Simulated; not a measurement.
Band-edge transport in semiconductors and insulators: Si (Fd-3m) under several functionals (unnamed code with spin-orbit coupling). The PBE cell:

Si is modelled in the cubic space group Fd-3m, origin choice 1 (No. 227), the diamond structure, Pearson symbol cF8. Lattice parameters: a = 5.470 Å, b = 5.470 Å, c = 5.470 Å, α = 90.00°, β = 90.00°, γ = 90.00°. Si on 8a has 4 Si at 2.369 Å (tetrahedral). (Neighbours: up to the widest gap in distance over summed covalent radii, below 1.35, at either atom.)
(The calculation used a cell of 2 atoms; values per cell refer to that cell.)

```tsv
Functional	cell relaxed with	volume (Å³/atom)	band gap	electron conductivity mass	hole conductivity mass	Seebeck coefficient, n-type 1e19 cm⁻³
PBE	PBE	20.46	0.59 eV	0.29 mₑ	0.36 mₑ	-311 μV/K
PBEsol	PBEsol	20.06	0.45 eV	0.28 mₑ	0.35 mₑ	-309 μV/K
r2SCAN	r2SCAN	20.17	0.76 eV	0.28 mₑ	0.35 mₑ	-308 μV/K
HSE06	PBEsol	20.06	___	___	___	___
```

Task: Given the cheaper levels, estimate the HSE06 row.

Result: 
- HSE06, band gap: 1.12 eV
- HSE06, electron conductivity mass: 0.27 mₑ
- HSE06, hole conductivity mass: 0.36 mₑ
- HSE06, Seebeck coefficient, n-type 1e19 cm⁻³: -304 μV/K

For the band gap, PBE gives 0.59 eV and HSE06 1.12 eV: PBE lies 47 % below.

The PBE and HSE06 rows stand on cells whose volumes differ by 2.0 %, so the difference holds the effect of the cell as well as that of the functional. The k-meshes differ too (8×8×8 for PBE and r2SCAN, 10×10×10 for PBEsol, 6×6×6 for HSE06), so the small differences in masses and Seebeck coefficients may come from the mesh.

Masses are for dilute carriers at 300 K, harmonic means over directions unless an axis is named. Seebeck coefficients are for the stated density at 300 K, with one relaxation time for all states and whether or not that doping can be reached.
